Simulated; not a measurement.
The reference is SiO₂ (space group P3_221, No. 154; a = 5.022 Å, c = 5.510 Å). Axes: x lies along a and z along c of the hexagonal cell.

All numbers come from PBE/PAW, no spin-orbit coupling.

For the base:

| Quantity | Value |
|---|---|
| Pressure | 0.00 GPa |
| Smallest direct gap | 6.01 eV |

Perturbation: uniaxial strain ε_xx = +0.75 %, all other strain components held at zero; the atoms relax in the strained cell.

### Question
Estimate the effect on the energy relative to the base, largest internal atomic displacement, pressure and smallest direct gap.

### Answer
The energy is nearly the same; the largest internal atomic displacement comes out as 0.035 Å; the pressure (mean of the normal stresses, compression positive) goes from zero to -0.21 GPa; the smallest direct gap falls by 0.03 eV, from 6.01 eV to 5.98 eV.

Whether these cells are dynamically stable was not tested.
